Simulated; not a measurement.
# Worked example: self-consistent single point of FeF₂ (Cmm2, 6 atoms in the cell) in the unnamed code

Method: PBEsol+U, default PAW files made with PBE (plane waves; the unnamed code).

Input as run:

Unnamed-code input:
```yaml
# FeF2
crystal:
  lattice:
    - [3.268356, -3.274122, 0.000000]
    - [3.268356, 3.274122, 0.000000]
    - [0.000000, 0.000000, 3.321439]
  atoms:
    - { symbol: Fe, position: [0.500000, 0.500000, 0.515054], spin: 4.0 }
    - { symbol: Fe, position: [0.000000, 0.000000, 0.000000], spin: 4.0 }
    - { symbol: F, position: [0.698430, 0.698430, 0.000000] }
    - { symbol: F, position: [0.301570, 0.301570, 0.000000] }
    - { symbol: F, position: [0.198540, 0.801460, 0.500000] }
    - { symbol: F, position: [0.801460, 0.198540, 0.500000] }
basis:
  ecutwfc: 30.9 Ry
kpoints:
  mp_grid: { grid: [3, 3, 5] }
hamiltonian:
  xc: pbesol
  pseudopotentials: { kind: paw }
  hubbard: { sites: [{ species: Fe, l: d, u_eff: 5.3 }] }
magnetization:
  spin_polarized: true
scf:
  occupations: { method: fermi_dirac, width: 0.0015 Ry }
output:
  forces: true
  eigenvalues: true
  stress: true
```

Output (repeated stretches shortened):

```
WARN dft: RAYON_NUM_THREADS=1 ignored (pool sized by the plan → 1); use --threads N
Fe: projections on atomic orbitals take those of the free atom [Ne] 3s2 3p6 3d6 4s2, of charge +0.00 (hamiltonian.pseudopotentials.projection_atoms) …
F: projections on atomic orbitals take those of the free atom [He] 2s2 2p5, of charge +0.00 (hamiltonian.pseudopotentials.projection_atoms) …
Pseudopotentials: kind: paw
Pseudopotential: Fe, paw, valence charge 16
Pseudopotential: F, paw, valence charge 7
Crystal: 6 atoms, lattice volume = 71.085 Å³
Basis set: ecut = 420.4159175005146 eV, 1395 PW (Γ), exchange–correlation on 64×64×48 points (8 copies of the dense FFT grid, shifted against one another)
Bands: 41, of which v1, the nominal top of the filled ones, is band 30 counted from 1 (29 counted from 0)
Symmetry: 4 space group operations
Space group: Cmm2 (ITA 35), of the structure as read, at distance tolerance 4.1e-5 Å
Magnetic group: BNS 35.165 (UNI 263), of the structure as read, at distance tolerance 4.1e-5 Å
k-points: 12 of 45 (time reversal used)
PAW frozen core: Fe, regenerated for the run's functional, and the local potential with it
PAW frozen core: F, regenerated for the run's functional, and the local potential with it
Initial density: superposition of atomic densities (chi_scale 0.1, normalization cell, long waves kept (reshape's long-wave potential 0.01 eV rms))
Starting moments: Σ|m| = 8 μB on 2 of 6 sites
Initial wavefunctions: pseudopotential atomic-orbital guess
Eigensolver: davidson
Functional: x = pbesol(κ = 0.804, μ = 0.12345679012345678), c = pbesol(β = 0.046)
SCF iter   1: F=—  HF=-12115.276930 eV  |F-HF|=—  |Δ(HF+E_count)|=         —  Δρ=5.29e-1 (↑1.84e-1 ↓5.29e-1)  dr2=3.16e2  dr2_m=2.48e1  M=3.464 μB ∫|m|=3.464 μB  β_m=0.30  ethr=3.10e-3  ⟨swp⟩=6.0  Hψ=3719  notcnv=0
all-band conjugate gradients solve this SCF's bands
preconditioner: auto → Kerker (q_TF=auto, 2.652 Å⁻¹)
spin=Collinear: Kerker preconditioning applied to the charge; magnetization (m = ρ↑ − ρ↓) channel mixes plain (no charge-response kernel on spin).
SCF iter   2: F=—  HF=-12095.275719 eV  |F-HF|=—  |Δ(HF+E_count)|=    2.00e1  Δρ=1.27e-1 (↑7.79e-2 ↓1.27e-1)  dr2=9.35e0  dr2_m=2.30e0  M=8.044 μB ∫|m|=8.045 μB  β_m=1.00  ethr=3.10e-3  ⟨swp⟩=4.0  Hψ=2588  notcnv=0  defer=77
SCF iter   3: F=—  HF=-12093.839498 eV  |F-HF|=—  |Δ(HF+E_count)|=    1.44e0  Δρ=6.47e-2 (↑4.61e-2 ↓6.47e-2)  dr2=2.95e0  dr2_m=2.20e-1  M=8.000 μB ∫|m|=8.014 μB  β_m=1.00  ethr=3.10e-3  ⟨swp⟩=3.1  Hψ=2163  notcnv=0  defer=94
   [... lines left out ...]
SCF iter  12: F=—  HF=-12097.619872 eV  |F-HF|=—  |Δ(HF+E_count)|=   6.15e-6  Δρ=4.05e-5 (↑1.92e-5 ↓4.05e-5)  dr2=7.90e-7  dr2_m=2.60e-7  M=8.000 μB ∫|m|=8.006 μB  β_m=0.98  ethr=8.47e-9  ⟨swp⟩=2.0  Hψ=1421  notcnv=0  defer=94
SCF iter  13: F=—  HF=-12097.619873 eV  |F-HF|=—  |Δ(HF+E_count)|=   1.39e-6  Δρ=3.12e-5 (↑2.08e-5 ↓3.12e-5)  dr2=7.56e-7  dr2_m=8.69e-8  M=8.000 μB ∫|m|=8.006 μB  β_m=0.99  ethr=1.32e-9  ⟨swp⟩=2.0  Hψ=1522  notcnv=0  defer=94
SCF iter  14: F=—  HF=-12097.619874 eV  |F-HF|=—  |Δ(HF+E_count)|=   6.13e-7  Δρ=1.97e-5 (↑1.60e-5 ↓1.97e-5)  dr2=4.16e-7  dr2_m=3.06e-8  M=8.000 μB ∫|m|=8.006 μB  β_m=0.96  ethr=1.26e-9  ⟨swp⟩=2.0  Hψ=1580  notcnv=0  defer=94
SCF iter  15: F=-12097.619874 eV  HF=-12097.619874 eV  |F-HF|=1.45e-8  |Δ(HF+E_count)|=   1.28e-7  Δρ=6.04e-6 (↑3.79e-6 ↓6.04e-6)  dr2=4.38e-8  dr2_m=2.60e-9  M=8.000 μB ∫|m|=8.006 μB  ethr=1.67e-10  ⟨swp⟩=8.5  Hψ=4621  notcnv=0
SCF 1 converged in 15 iterations: F = -12097.619874 eV  dr2 = 4.38e-8
Crystal: 6 atoms, lattice volume = 71.085 Å³
Symmetry: 2 space group operations
k-points: 16 of 45 (time reversal used)
Initial density: read from a saved state, or passed on in memory by an earlier SCF of this step, an earlier step, the calling program or the single point that …
Starting moments: Σ|m| = 8 μB on 2 of 6 sites; this step starts from the density that it was given
Initial wavefunctions: those read from a saved state, or passed on in memory by an earlier step or the calling program
iter 1 solved again at ethr=7.30e-11 eV; its pass at ethr=1.67e-6 eV (dr2=4.38e-8 eV) is discarded
SCF iter   1: F=—  HF=-12097.619874 eV  |F-HF|=—  |Δ(HF+E_count)|=         —  Δρ=6.04e-6 (↑3.79e-6 ↓6.04e-6)  dr2=4.38e-8  dr2_m=2.61e-9  M=8.000 μB ∫|m|=8.006 μB  ethr=7.30e-11  ⟨swp⟩=1.0  Hψ=5769  notcnv=0
preconditioner: auto → Resta (q_TF=auto, 2.652 Å⁻¹)
spin=Collinear: Resta preconditioning applied to the charge; magnetization (m = ρ↑ − ρ↓) channel mixes plain (no charge-response kernel on spin).
SCF iter   2: F=—  HF=-12097.619874 eV  |F-HF|=—  |Δ(HF+E_count)|=   5.25e-8  Δρ=2.70e-5 (↑2.17e-5 ↓2.70e-5)  dr2=1.00e-6  dr2_m=2.80e-8  M=8.000 μB ∫|m|=8.006 μB  ethr=1.67e-6  ⟨swp⟩=1.0  Hψ=3963  notcnv=0
SCF iter   3: F=-12097.619874 eV  HF=-12097.619874 eV  |F-HF|=1.31e-8  |Δ(HF+E_count)|=   4.03e-9  Δρ=3.66e-6 (↑3.66e-6 ↓2.21e-6)  dr2=1.14e-8  dr2_m=6.97e-10  M=8.000 μB ∫|m|=8.006 μB  ethr=1.67e-10  ⟨swp⟩=1.9  Hψ=3240  notcnv=0
an SCF along what the orbitals of the run's state read of its open shells (or to have them read …
Crystal: 6 atoms, lattice volume = 71.085 Å³
iter 1 solved again at ethr=7.30e-11 eV; its pass at ethr=1.67e-6 eV (dr2=4.38e-8 eV) is discarded
   [... lines left out ...]
preconditioner: auto → Resta (q_TF=auto, 2.652 Å⁻¹)
spin=Collinear: Resta preconditioning applied to the charge; magnetization (m = ρ↑ − ρ↓) channel mixes plain (no charge-response kernel on spin).
WARN: an SCF from antiferromagnetic starting moments (-4.00, 4.00, 0.00, 0.00, 0.00, 0.00 Bohr magnetons, atom by atom) was not made, by what the run has read …
Absolute magnetization: 8.0056 μB (∫|ρ↑−ρ↓|, with the PAW one-centre terms)
Free energy (F): -12097.619874 eV
Fermi energy:    7.864303 eV
   [... lines left out ...]
        5.953327       0.000000       0.000000
        0.000000       5.411080       0.000000
        0.000000       0.000000       3.593524
  P = ⅓ Tr σ = 4.9860 GPa (49.860 kbar)
  The stress holds the Pulay correction. Without it, at fixed plane waves, as pw.x and ABINIT print it: P = 4.2547 GPa
--- Band table (eV; the first three rows and the last of 24) ---
  k-point 0 ↑: bands = ["-81.1665", "-81.1652", "-48.4035", "-48.4029", "-47.0208", "-47.0185", "-46.6244", "-46.6232", "-16.6421", "-16.0418", "-15.8757", "-15.8532", "-1.0808", "-0.9470", "-0.0947", "0.1926", "0.2213", "1.6909", "1.8740", [...]
  k-point 1 ↑: bands = ["-81.1664", "-81.1651", "-48.4033", "-48.4027", "-47.0247", "-47.0227", "-46.6238", "-46.6226", "-16.5362", "-16.0487", "-15.9022", "-15.8795", "-0.9466", "-0.7133", "0.1447", "0.2189", "0.2423", "1.0741", "1.7251", "1.7279", [...]
  k-point 2 ↑: bands = ["-81.1663", "-81.1651", "-48.4030", "-48.4023", "-47.0306", "-47.0294", "-46.6228", "-46.6216", "-16.3041", "-16.1157", "-15.9433", "-15.9202", "-0.6678", "-0.4575", "0.3803", "0.3926", "0.6818", "0.7706", "1.1555", "1.2611", [...]
  k-point 11 ↓: bands = ["-76.8730", "-76.8723", "-43.5399", "-43.5398", "-43.0456", "-43.0452", "-42.8847", "-42.8840", "-15.9791", "-15.8829", "-15.7235", "-15.7167", "0.3908", "0.6030", "1.2498", "1.3206", "1.9428", "2.2350", "2.3915", "2.4950", [...]
Occupation matrices written to occupation_matrices
```

The run converged in 21 iterations.

The starting cell comes from a database of computed structures (which also holds hypothetical and non-ambient phases and stackings), without a prior relaxation at this level. Its lattice was rescaled by up to half a per cent. One atom was moved a little off its site on purpose. The magnetic order is the one reached from the typed start; others were not searched systematically. With U or open f shells several self-consistent states can exist. The program warned that, by what it read of turns of the moments, another magnetic order lies lower. With a pressure of about 5 GPa the cell is away from its equilibrium volume at this level. The unnamed code's pressure includes its estimate of the finite-basis (Pulay) stress. Without the estimate this run gives 4.25 GPa.

These are the values that this program gave, and no reference: magnets with a U can end in a higher state.

Cost on one core of a shared machine: roughly 50 s.
